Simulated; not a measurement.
Starting structure for the (21-33) surface of hcp Ti in its 1x1 cell, outermost plane spacing 0.14 Å in the ideal cut.

```xyz
26
Lattice="5.5020 0.0000 0.0000 0.7848 7.7352 0.0000 0.0000 0.0000 26.0000" Properties=species:S:1:pos:R:3 pbc="T T T"
Ti     2.5527     6.9976     8.0276
Ti     5.3037     6.1603     8.1638
Ti     2.5527     1.9738     8.8450
Ti     5.3037     1.1365     8.9812
Ti     3.3374     4.6852     9.6624
Ti     0.5864     3.8479     9.7986
Ti     4.1222     7.3966    10.4797
Ti     1.3712     6.5593    10.6160
Ti     4.1222     2.3728    11.2971
Ti     1.3712     1.5355    11.4334
Ti     4.9069     5.0842    12.1145
Ti     2.1559     4.2469    12.2507
Ti     4.9069     0.0604    12.9319
Ti     2.9407     6.9583    13.0681
Ti     5.6917     2.7718    13.7493
Ti     2.9407     1.9345    13.8855
Ti     0.9744     5.4831    14.5666
Ti     3.7255     4.6458    14.7029
Ti     0.9744     0.4593    15.3840
Ti     4.5102     7.3572    15.5203
Ti     1.7592     3.1707    16.2014
Ti     4.5102     2.3334    16.3376
Ti     2.5440     5.8821    17.0188
Ti     5.2950     5.0448    17.1550
Ti     2.5440     0.8583    17.8362
Ti     5.2950     0.0210    17.9724
```

These are PBE (plane waves to 420 eV, PAW) values and carry that method's errors.

Set-up: 26 atoms, 9.9 Å thick at the start (thin: gaps and levels are the slab's own); mesh 7x5x1; 0.1 eV smearing; dipole correction on; all atoms relaxed; held to the start's symmetry, so lower structures may exist; no spin, no spin-orbit, no U.

Problem. Which atoms move most when this structure relaxes, how far, and what energy is gained?

Solution. the energy falls by 0.54 eV. Moves over a fifth of the largest (Å, atoms counted from 1):

```tsv
atom	Δx	Δy	Δz
Ti1	0.14	0.03	0.21
Ti26	-0.14	-0.03	-0.21
Ti2	0.14	0.01	0.18
Ti25	-0.14	-0.01	-0.18
Ti4	0.11	-0.10	0.04
Ti23	-0.11	0.10	-0.04
Ti5	0.08	0.12	0.02
Ti22	-0.08	-0.12	-0.02
Ti3	0.08	-0.01	0.07
Ti6	0.08	-0.04	0.07
Ti21	-0.08	0.04	-0.07
Ti24	-0.08	0.01	-0.07
Ti7	0.02	0.07	0.00
Ti20	-0.02	-0.07	0.00
Ti9	-0.03	0.02	-0.06
Ti18	0.03	-0.02	0.06
Ti8	0.00	-0.05	0.02
Ti19	0.00	0.05	-0.02
```

Path of the relaxation:

| step | E − E_final (eV) | largest force component (eV/Å) |
|---|---|---|
| 1 | 0.538 | 0.884 |
| 2 | 0.079 | 0.265 |
| 3 | 0.027 | 0.120 |
| 4 | 0.026 | 0.107 |
| 5 | 0.003 | 0.046 |
| 6 | 0.002 | 0.046 |
| 7 | 0.000 | 0.014 |
